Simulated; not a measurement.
Defect: interstitial Na in rhombohedral GeTe, charge state +1. Level of theory: PBE, PAW (plane waves to 420 eV).

Cell of 54 host sites held at the relaxed PBE lattice; one k-point at (0.125, 0.250, 0.250); Fermi-Dirac width 0.01 eV, spin-restricted; finite-size errors left in. Energies are static. Spin-orbit coupling is left out. The charge state is imposed; whether it is stable for some Fermi level was not computed. Sites that were not tried may lie lower. The start lies 0.15 eV above the lowest site run (PBE).

Barriers: single points on a 2×2×2 k-point mesh shifted by half a step along c at the bands' geometries (they differ from the bands' own by up to 0.09 eV, and are uncertain by about as much).

The step: a concerted move, in which Na travels most; the atom moves 3.14 Å along (-0.66, -0.31, 0.18) of the unit cell; the moving atom starts with neighbours Ge at 2.82, Ge at 2.86, Ge at 2.89, Ge at 3.20; Te at 2.85, 2 Te at 2.89, Te at 2.93 Å and ends with Ge at 2.89, Ge at 2.91, Ge at 2.93, Ge at 2.94; 2 Te at 2.87, 2 Te at 2.89 Å.

### Question
Estimate the migration barrier of this step that PBE, PAW returns for this input.

### Answer
0.60 eV forward and 0.75 eV backward. At the saddle the moving atom has neighbours Ge at 2.68, Ge at 2.86; 2 Te at 2.69, Te at 3.38 Å. The saddle point's order was not checked.
